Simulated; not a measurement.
Where the default PAW files enter, the runs use the earlier of the program's two default sets.

Data:

```
Ga2O3
1.0
    4.99740     0.00000     0.00000
    2.49870     4.70992     0.00000
    2.49870     1.32561     4.11986
Ga O
4 6
Direct
  0.85559   0.43323   0.85559
  0.14441   0.56677   0.14441
  0.64441   0.06677   0.64441
  0.35559   0.93323   0.35559
  0.05316   0.75000   0.75000
  0.94684   0.25000   0.25000
  0.44684   0.75000   0.05316
  0.55316   0.25000   0.94684
  0.75000   0.75000   0.44684
  0.25000   0.25000   0.55316
```

Space group of this cell: R-3c, corundum. The cell is taken as given; by r2SCAN its mean pressure is -1.4 GPa.

Method: r2SCAN (plane waves, PAW).

The current runs along the normal of the first two printed vectors; no spin-orbit coupling. Scaled by the factor s: both lengths across the current (ions clamped). The meshes follow the cell: 8×8×8 and 8×8 across at s = 0.98, 8×8×8 and 8×6 across at s = 1.00, 8×8×8 and 8×6 across at s = 1.02.

| s | mean pressure (GPa) | slowest mid-gap decay constant κ (1/Å) |
|---|---|---|
| 0.98 | 8.7 | 0.279 |
| 1.00 | -1.4 | 0.254 |
| 1.02 | -9.5 | ? |

Problem. Take the slope of the slowest mid-gap decay constant κ against ln s from the two given rows, extrapolate to s = 1.02, and say what the run there gives.

Solution. Slope = (0.279 − 0.254) / ln 0.98 = -1.24 1/Å. The line gives 0.254 + (-1.24) × ln 1.02 = 0.229 1/Å. The run gives 0.229 1/Å, as the line does.
